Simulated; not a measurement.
System: N vacancy in rock-salt TiN (neutral cell). The step: a nearby N atom hops onto the vacant site; the atom moves 2.98 Å along (0.00, 0.50, 0.50) of the unit cell; the moving atom starts with neighbours 2 Ti at 2.11, 2 Ti at 2.12, 2 Ti at 2.13 Å and ends with 2 Ti at 2.11, 2 Ti at 2.12, 2 Ti at 2.13 Å. DFT values are from the program (plane-wave PAW, 420 eV unless said) in a cell of 64 host sites, spin-restricted, static, with no finite-size correction. Forms of the defect that were not tried may lie lower. For the PBE band: the saddle point's order was not checked, and it lies on a symmetry element of the cell, where a band can be held.

```json
[
 {"Level": "CHGNet universal potential (has no charge state), its own band", "Forward barrier (eV)": "1.77", "Cost of the band or of the saddle's single point": "-"},
 {"Level": "PBE, a 3×3×3 k-point mesh shifted by half a step, band relaxed", "Forward barrier (eV)": "3.54", "Cost of the band or of the saddle's single point": "around 7 core-hours (rough)"},
 {"Level": "PBE, a 4×4×4 k-point mesh shifted by half a step, same geometries", "Forward barrier (eV)": "3.52", "Cost of the band or of the saddle's single point": "about 13 core-minutes (a rough figure)"},
 {"Level": "r2SCAN at 500 eV, a 3×3×3 k-point mesh shifted by half a step, same geometries", "Forward barrier (eV)": "[?]", "Cost of the band or of the saddle's single point": "roughly 12 core-minutes"}
]
```

Question: Fill in the missing entries.

Answer: 
- r2SCAN at 500 eV, a 3×3×3 k-point mesh shifted by half a step, same geometries, Forward barrier (eV): 3.74

The program is a code for electronic structure.
